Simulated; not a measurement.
## A computed series for ZrN: point defects

Take a 16-atom supercell of ZrN in the rock salt structure (space group Fm-3m, No. 225) at its relaxed geometry as the base.

```
CELL_PARAMETERS angstrom
      0.00000     4.55285     4.55285
      4.55285     0.00000     4.55285
      4.55285     4.55285     0.00000
ATOMIC_POSITIONS crystal
  N  0.00000 0.00000 0.00000
  N  0.00000 0.00000 0.50000
  N  0.00000 0.50000 0.00000
  N  0.00000 0.50000 0.50000
  N  0.50000 0.00000 0.00000
  N  0.50000 0.00000 0.50000
  N  0.50000 0.50000 0.00000
  N  0.50000 0.50000 0.50000
  Zr 0.25000 0.25000 0.25000
  Zr 0.25000 0.25000 0.75000
  Zr 0.25000 0.75000 0.25000
  Zr 0.25000 0.75000 0.75000
  Zr 0.75000 0.25000 0.25000
  Zr 0.75000 0.25000 0.75000
  Zr 0.75000 0.75000 0.25000
  Zr 0.75000 0.75000 0.75000
```

One neutral defect a cell, atoms relaxed at fixed cell.

Calculations: PBEsol, PAW, 420 eV (no spin-orbit coupling), earlier PAW set.

```csv
variant,largest displacement of a host atom from its site in the perfect cell,pressure
perfect supercell,–,0.0 GPa
Hf on a Zr site,0.03 Å,-1.0 GPa
As on a N site,…,…
```

Problem. Some entries are withheld; estimate them.

Solution. 
- As on a N site, largest displacement of a host atom from its site in the perfect cell: 0.16 Å
- As on a N site, pressure: 22.8 GPa

The cell is small, so the values are those of an ordered compound at a high defect concentration; dilute-limit values will differ. The final runs are not spin-polarised.
